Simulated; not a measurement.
Consider ZrSi$_{2}$ (space group Cmcm, No. 63; a = 3.7046 Å, b = 14.7953 Å, c = 3.6790 Å).

Structures relaxed with PBE/PAW, no spin-orbit coupling, earlier PAW set.

Base:

Simulated powder pattern, Cu Kα1, λ = 1.54056 Å (kinematic, ideal powder, no thermal factors, no anomalous dispersion; the 10 strongest lines at most, above 2 %, up to 2θ = 90°):

```tsv
2θ (°)	I/Imax (%)	hkl
24.75	18	(110)
27.05	36	(021)
30.15	15	(130)
36.40	17	(060)
38.92	21	(150)
39.01	100	(131)
44.18	16	(061)
49.15	15	(200)
49.51	15	(002)
85.10	10	(331)
```

Modification: cell and atoms relaxed at a pressure of 22.5 GPa.

**Question.** How do the reflections move or split?

**Answer.** 
Simulated powder pattern, Cu Kα1, λ = 1.54056 Å (kinematic, ideal powder, no thermal factors, no anomalous dispersion; the 10 strongest lines at most, above 2 %, up to 2θ = 90°):

| 2θ (°) | I/Imax (%) | hkl |
|---|---|---|
| 25.76 | 28 | (110) |
| 28.18 | 34 | (021) |
| 39.07 | 18 | (060) |
| 40.78 | 100 | (131) |
| 41.27 | 19 | (150) |
| 51.13 | 15 | (200) |
| 51.31 | 14 | (002) |
| 59.41 | 19 | (081) |
| 66.18 | 15 | (260) |
| 88.34 | 14 | (262) |

The indices refer to the base's conventional cell; one index is shown for lines that coincide.

Load acts through the strain it causes; cell and atoms are relaxed under it. No phonon test of stability was made. No other phases were tried under pressure. The final runs are not spin-polarised.
